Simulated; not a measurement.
```xyz
16
Lattice="0.1226 4.7823 4.4828 4.6584 -0.0634 4.6690 4.4814 4.8079 0.1016" Properties=species:S:1:pos:R:3 pbc="T T T"
Si     0.0040    -0.3028     0.0017
Si     2.1965     2.6350     0.2345
C      2.5033    -0.1995     2.2109
C      4.4299     2.7104     2.1899
Si     0.1373     2.6638     2.1698
C      2.2722     4.5262     2.3422
Si     2.4121     2.5807     4.5900
C      4.5316     4.7081     4.7700
Si     1.3030     0.8940     1.3107
C      3.3278     3.5887     1.4269
Ge     3.5886     1.1267     3.2747
Si     5.5836     3.7044     3.3942
C      1.3765     3.5943     3.2920
Ge     3.4200     5.7827     3.4705
C      3.5895     3.7448     5.6899
Si     5.6363     5.8767     5.8988
```

Method: PBE (plane waves to 420 eV, PAW). No spin–orbit coupling; PBE gaps are too small against experiment. Its k-point mesh 4×4×4, Fermi–Dirac width 0.01 eV.

Problem. Give the composition and order of this alloy cell, and its volume, bond lengths and gap.

Solution. A 16-atom cell of (Si,Ge,C) started in the diamond structure, site fractions Si 0.438, Ge 0.125, C 0.438, short-range order -0.14 among the nearest mixed sites (0 is random, a negative value favours unlike neighbours), space group P1 at the end, its cell sheared by up to 4° against the end member's.
The volume per atom is 12.30 Å³ and the C–Si bonds comes out as 1.982 Å on average, from 1.857 to 2.216 (14). The Ge–Si bonds comes out as 2.399 Å on average, from 2.287 to 2.676 (5), the Si–Si bonds is 2.260 Å on average, from 2.198 to 2.307 (5) and the C–C bonds is 1.629 Å on average, from 1.603 to 1.683 (5). The cell also has Ge–C bonds, which are left out of these averages. The check of the structure type comes out as not passed: over a tenth of the atoms count other neighbours than the ideal type within 1.2 times their shortest bond (scaled by covalent radii), so no mixing enthalpy is given. The PBE gap over the mesh and listed points off it is closed: the valence and conduction bands overlap by 0.97 eV.
